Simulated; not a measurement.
**ZnSiP2: stress against strain**

ZnSiP2 (chalcopyrite, I-42d, 18.707 Å³/atom at rest, c along z) under a strain ε along a (axis x), the other axes held. PBEsol in a plane-wave DFT program (PAW, default set), 420 eV, 9×9×9 Γ-centred mesh, Fermi-Dirac smearing 0.05 eV; ions are relaxed within the symmetry of each cell. Stress is positive for a compressed cell.

Here s stands for strain and y for stress xx.

| strain (%) | stress xx (GPa) |
|---|---|
| -3.00 | ? |
| -1.50 | 2.20 |
| -0.75 | 1.09 |
| 0.00 | 0.00 |
| 0.75 | -1.07 |
| 1.50 | -2.12 |

The 5 complete rows are fitted with a straight line, y against s. Means: s 0, y 0.020. About the means, the sum of products is -8.1000 and the sum of squares of s is 5.6250; the slope is their ratio. Least squares gives y = 0.020 - 1.4400·s. Residuals (row less fit): 0.020, -0.010, -0.020, -0.010, 0.020; standard error 0.022 (degrees of freedom: 3). The slope gives the elastic constant C11 = 144 ± 0.9 GPa.

**Question.** Predict the withheld y at s = -3.00 from the fit, and compare with the calculation.

**Answer.** y = 0.020 - 1.4400 × (-3.00) = 4.340 GPa. The calculation gives 4.49 GPa, 0.150 GPa above the prediction (2.3 % of the range of y in the table). The row lies outside the fitted rows, so this is an extrapolation. From the scatter of the fitted rows alone, a prediction at this place has a standard error of 0.036 GPa, so the miss is 4.2 times that.

One order more, fitted to all 9 runs of the series, follows each within 0.01, so the miss is the next term of a smooth law. Rows are the converged runs of the series near zero and its far end; series whose fitted rows scatter by over a few per cent of the range, as at a crossing or softening among them, aren't shown in this form. Most that stay on the fit to the last digits aren't either.
